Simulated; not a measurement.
# A constructed model of the (111) surface of fcc Cu, a layer of Cr in place of the second plane (bottom of the slab: a bare face, its two planes held)

Method: PBE (plane waves to 420 eV, PAW).

Slab: 6 atoms, 10.6 Å thick at the start with caps and adatoms (thin: gaps and levels are the slab's own); k 17x17x1, smearing 0.1 eV, dipole-corrected; 2 atoms held, the rest relaxed; held to the start's symmetry, so lower structures may exist; spin-polarised, no spin-orbit, no U. The starting moment vanished; with one Cr a cell only ferromagnetic order within the layer could be tried, so an antiferromagnetic layer may lie lower. The start already had wider plane spacings beside the Cr layer than in the rest of the slab, and the relaxation energy counts from there. In PBE it lies 0.12 eV a 1x1 cell over the lowest computed structure of the same composition (a layer of Cr in place of the third plane).

```yaml
work_function_of_the_top_face: 4.67 eV
energy_released_by_relaxation: 0.002 eV
magnetic_moment_of_the_cell: 0.00 μB
cost: roughly 4 core-minutes
```
